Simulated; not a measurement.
```xyz
34
Lattice="3.7988 0.0000 0.0000 0.0000 3.7987 -0.0744 0.0000 0.6241 31.7336" Properties=species:S:1:pos:R:3 pbc="T T T"
Ti     2.1157     3.4371     0.9854
Ti    -0.0102     3.5816     8.3256
O      2.2747     1.5484     1.5627
O      1.7627     3.4760     2.9605
Ti    -0.0144     1.6341     5.9363
Ti     1.8568     1.5868     3.4962
O     -0.0239     1.5952     3.9398
O     -0.0177     3.5416     6.3215
O      1.8832     1.6255     5.5031
O     -0.0083     1.6733     7.9406
Ti     1.8892     3.6271    10.7503
Ti     0.2163     3.7715    18.0906
O      1.8891     3.5889     8.7479
O      1.8911     1.7367    11.2098
O     -0.0103     3.6198    10.3280
O      1.8817     3.6670    12.7544
Ti    -0.0426     1.8232    15.6542
Ti     1.8849     1.7759    13.2140
O     -0.0162     1.7844    13.6473
O     -0.1367     3.7327    16.1155
O      1.8755     1.8148    15.2105
O      0.3753     1.8616    17.5877
Pt     0.2645     3.8542    22.2783
Pt     2.1637     1.9537    22.2536
Pt     2.1657     3.8059    19.8273
Pt     0.2650     1.9153    20.3106
Pt     0.2641     3.9368    26.4304
Pt     2.1634     2.0385    26.5211
Pt     2.1635     3.8960    24.3792
Pt     0.2640     1.9956    24.3629
Pt     0.2663     4.0269    30.9822
Pt     2.1643     2.1188    30.5734
Pt     2.1638     3.9786    28.5312
Pt     0.2643     2.0804    28.6303
```

The first 22 atoms are the substrate (TiO2-ana), the rest the film (Pt).

Calculation: PBE (plane waves to 420 eV, PAW). Spin–orbit coupling is left out; the runs are not spin-polarised; PBE gaps are too small against experiment. Its k-point mesh 8×8×1, Fermi–Dirac width 0.05 eV.

Task: Describe the bonding at the interfaces and give the barriers.

Result: A periodic stack without vacuum, fcc Pt (0 0 1) on anatase TiO2 (0 0 1) (film strained to the substrate, started from cuts of the bulks and a machine-learned relaxation; slabs Ti8O14 and Pt12, which can lie off the formulas): substrate slab Ti8O14, film Pt12, surface cells [[0, 1], [-1, 0]] and [[0, -1], [2, 1]], film strained by -4.3 and -4.3 %, outermost planes Ti/Ti and Pt/Pt as cut, which need not be the usual terminations and can put a slab off its formula.
* **interface area**: 14.4 Å²
* **period**: 31.74 Å
* **heights between the nearest atoms of the two slabs at the two interfaces**: 1.74 and 1.74 Å
* **Pt–Ti contacts across the interfaces within 1.22 times the sum of covalent radii**: 8, mean 2.73 Å
* **hole barrier (PBE)**: 2.07 eV
* **electron barrier (PBE)**: 0.06 eV
